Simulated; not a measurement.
Band offset of MgTe/CdTe (001) on InSb by the potential line-up, from a (001) superlattice of 4 double layers of MgTe and 16 of CdTe (both in the zinc blende type), in-plane lattice that of InSb; the cell holds Mg4Te20Cd16 (MgTe held in this type, which need not be the stable form). Offsets are the edge of CdTe less that of MgTe.

Values marked by level come from PBE (plane waves to 420 eV, PAW); HSE06 (plane waves to 420 eV, PAW). Geometries and values that name no level are of the first. Spin–orbit coupling is left out; with elements this heavy it can move edges by tenths of an eV. Its k-point mesh 5×5×1, Fermi–Dirac width 0.01 eV. HSE06 ran on meshes of its own (4×4×3); its edges and gaps are taken over the mesh and over extra points off it, mostly where PBE has its edges.

```tsv
quantity (eV)	MgTe	CdTe
valence edge over the bulk's mean potential (HSE06)	-0.932	-0.652
conduction edge over the same (HSE06)	2.086	0.743
```

In the superlattice the mean electrostatic potential energy in CdTe lies +0.249 eV against that in MgTe (PBE).

### Question
Work out the offsets and the type of alignment.

### Answer
Valence: -0.652 − (-0.932) + (+0.249) = +0.53 eV. Conduction: 0.743 − (2.086) + (+0.249) = -1.09 eV. The junction is type I (straddling).
